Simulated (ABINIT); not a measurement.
Input and output of a self-consistent single point for LiTl (Pm-3m, 2 atoms in the cell) (ABINIT).

Method of the run: PBEsol, norm-conserving pseudopotentials (PseudoDojo nc-sr-04 PBEsol standard) (plane waves; ABINIT).

```
CELL_PARAMETERS angstrom
      3.43978     0.00000     0.00000
      0.00000     3.43978     0.00000
      0.00000     0.00000     3.43978
ATOMIC_POSITIONS crystal
  Li 0.00000 0.00000 0.00000
  Tl 0.50000 0.50000 0.50000
```

Reference input (self-consistent single point, DFT, PBEsol, plane waves, norm-conserving pseudopotentials (PseudoDojo nc-sr-04 PBEsol standard)): pseudos = [Li.upf, Tl.upf]; ecut = 1007 eV; occopt = 7; tsmear = 0.00183747 Ha; ngkpt = 13 13 13; nshiftk = 1; shiftk = 0 0 0; potentials = PseudoDojo nc-sr-04 PBEsol standard; nband = 13; kptopt = 1; nstep = 60; tolvrs = 1e-11. This run's input differs from it in these lines:

```diff
@@ -17,6 +17,6 @@
 occopt 7
-tsmear 0.00183747
+tsmear 0.00110248
 nband 13
 kptopt 1
-ngkpt 13 13 13
+ngkpt 15 15 15
 nshiftk 1
```

Log, with long lists cut:

```
--- !BeginCycle
solver: {iscf: 7, nstep: 60, nline: 4, wfoptalg: 0, }
tolerances: {tolvrs: 1.00E-11, }
...

     iter   Etot(hartree)      deltaE(h)  residm     vres2
 ETOT  1  -67.787579773907    -6.779E+01 3.381E-01 2.271E+01
 ETOT  2  -67.863438092101    -7.586E-02 5.298E-03 3.332E-01
 ETOT  3  -67.863494498119    -5.641E-05 2.485E-03 7.898E-02
 ETOT  4  -67.863503693404    -9.195E-06 1.888E-03 8.530E-03
 ETOT  5  -67.863505798598    -2.105E-06 1.126E-03 2.215E-05
 ETOT  6  -67.863505801018    -2.420E-09 1.241E-03 3.187E-07
 ETOT  7  -67.863505801084    -6.551E-11 3.753E-04 1.353E-09
 ETOT  8  -67.863505801082     1.123E-12 5.422E-04 6.095E-11
 ETOT  9  -67.863505801082     2.700E-13 1.812E-04 2.265E-12
 At SCF step    9       vres2   =  2.26E-12 < tolvrs=  1.00E-11 =>converged.

 Cartesian components of stress tensor (hartree/bohr^3)
  sigma(1 1)=  2.02768314E-05  sigma(3 2)=  0.00000000E+00
  sigma(2 2)=  2.02768314E-05  sigma(3 1)=  0.00000000E+00
  sigma(3 3)=  2.02768314E-05  sigma(2 1)=  0.00000000E+00

 ----iterations are completed or convergence reached----

 reduced coordinates (array xred) for    2 atoms
       0.000000000000      0.000000000000      0.000000000000
       0.500000000000      0.500000000000      0.500000000000
 cartesian forces (eV/Angstrom) at end:
    1     -0.00000000000000    -0.00000000000000    -0.00000000000000
    2     -0.00000000000000    -0.00000000000000    -0.00000000000000
 frms,max,avg= 0.0000000E+00 0.0000000E+00   0.000E+00  0.000E+00  0.000E+00 e/A
   [... lines left out ...]
 Fermi (or HOMO) energy (hartree) =   0.16584   Average Vxc (hartree)=  -0.36686
 Fermi (or HOMO) energy (eV) =   4.51286   Average Vxc (eV)=  -9.98267
   [... lines left out ...]
total_energy        : -6.78635058010821E+01
total_energy_eV     : -1.84665990643858E+03
band_energy         : -5.51070815571890E+00
...

-Cartesian components of stress tensor (GPa)         [Pressure= -5.9656E-01 GPa]
- sigma(1 1)=  5.96564876E-01  sigma(3 2)=  0.00000000E+00
- sigma(2 2)=  5.96564876E-01  sigma(3 1)=  0.00000000E+00
- sigma(3 3)=  5.96564876E-01  sigma(2 1)=  0.00000000E+00

 Calculation completed.
```

The run converged in 9 iterations. Against the reference run the free energy rises by 5.3 meV/atom and the pressure goes from -0.76 to -0.60 GPa.

The starting cell comes from a database of computed structures (which also holds hypothetical and non-ambient phases and stackings), without a prior relaxation at this level.

Cost on one core of a shared machine: roughly 90 s.
